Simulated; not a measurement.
# Stackings of TiS2 on TaS2

Shifts are of the upper layer in fractions of its own cell; each row is held in its registry by symmetry or ends near it. The vacuum step is the top level less the bottom one. Sheets (TaS2 trigonal-prismatic (1H); TiS2 octahedral (1T); layers strained to one cell).

Methods: PBE+D3(BJ) (plane waves to 420 eV, PAW); PBE (plane waves to 420 eV, PAW); r2SCAN (plane waves to 500 eV, PAW). Geometries and values that name no level are of the first. No spin–orbit coupling; the runs are not spin-polarised. A dipole correction is on.

```json
[
 {"registry and contact": "antiparallel, no shift; facing atoms over hollows or bridges", "space group": "P3m1", "spacing (Å)": "2.83", "energy over the lowest (meV/Å²)": "2.3", "vacuum step (eV)": "-0.13"},
 {"registry and contact": "antiparallel, shifted by (1/3,2/3); facing S atop S", "space group": "P3m1", "spacing (Å)": "3.26", "energy over the lowest (meV/Å²)": "10.8", "vacuum step (eV)": "-0.14"},
 {"registry and contact": "antiparallel, shifted by (2/3,1/3); facing atoms over hollows or bridges", "space group": "P3m1", "spacing (Å)": "2.89", "energy over the lowest (meV/Å²)": "4.2", "vacuum step (eV)": "-0.19"},
 {"registry and contact": "parallel, no shift; facing S atop S", "space group": "P3m1", "spacing (Å)": "3.29", "energy over the lowest (meV/Å²)": "11.4", "vacuum step (eV)": "-0.16"},
 {"registry and contact": "parallel, shifted by (1/3,2/3); facing atoms over hollows or bridges", "space group": "P3m1", "spacing (Å)": "2.72", "energy over the lowest (meV/Å²)": "0.0", "vacuum step (eV)": "-0.13"},
 {"registry and contact": "parallel, shifted by (2/3,1/3); facing atoms over hollows or bridges", "space group": "P3m1", "spacing (Å)": "2.91", "energy over the lowest (meV/Å²)": "4.3", "vacuum step (eV)": "-0.14"}
]
```
